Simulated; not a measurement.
Data:

```
CELL_PARAMETERS angstrom
      2.45363     0.00000     0.00000
     -1.22681     2.11938     0.00000
      0.00000     0.00000     4.04359
ATOMIC_POSITIONS crystal
  Ni 0.33333 0.66667 0.25000
  Ni 0.66667 0.33333 0.75000
```

Spin-polarised, with starting moments of sign Ni+ Ni+.

All numbers come from r2SCAN/PAW, no SOC. k-mesh 27×27×14 (Γ-centred); smearing 0.1 eV (Fermi–Dirac).

### Question
Predict the band gap and stress.

### Answer
The band gap is zero and the stress (xx, yy, zz, yz, xz, xy; compression positive) is (0.4, 1.0, 0.4, 0.0, 0.0, 0.0) GPa.

Other magnetic orders, which the real material may have, were not ruled out. The cells carry an imposed strain or load. Whether these cells are dynamically stable was not tested. The cell was made from Ni in the hcp (Mg type) structure (space group P6_3/mmc, No. 194; ferromagnetic) by this change: uniaxial strain ε_yy = −0.26 %. This is not the structure that Ni has at room temperature and ambient pressure.
